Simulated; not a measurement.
PbI2 (R-3m, No. 166) was calculated with PBE (PAW).

Run with plane-wave cutoff 500 eV, 10×10×10 k mesh, Fermi–Dirac smearing 0.05 eV, scalar-relativistic PAW data made under PBE.

Cell (relaxed at this level):

PbI₂ has the trigonal space group R-3m, hexagonal axes (No. 166), Pearson symbol hR3. Cell: a = 4.6751 Å, b = 4.6751 Å, c = 23.5694 Å, α = 90.00°, β = 90.00°, γ = 120.00°. Pb on 3a has 6 I at 3.277 Å (octahedral). I on 6c is coordinated by 3 Pb at 3.277 Å (trigonal pyramidal). (Neighbours: up to the widest gap in distance over summed covalent radii, below 1.35, at either atom; cation-cation and far metal-metal contacts left out.)
(The calculation used a cell of 3 atoms; values per cell refer to that cell.)

Q: What does this level give for the band gap?

A: 
- band gap: 2.44 eV (on the SCF k mesh)

Note: the cell comes from a level without a dispersion term, which matters for the spacing of layers, chains or molecules; the volume lies 18 % above that of the published cell; the cell has widely spaced layers and the level no dispersion term, so their spacing and the moduli can rest on weak binding.

Spin–orbit coupling is not included; with these elements it can move the gap by several tenths of an eV or more.

Static lattice: no zero-point or thermal effects.

Cost on a shared machine: around 6 core-minutes (rough).
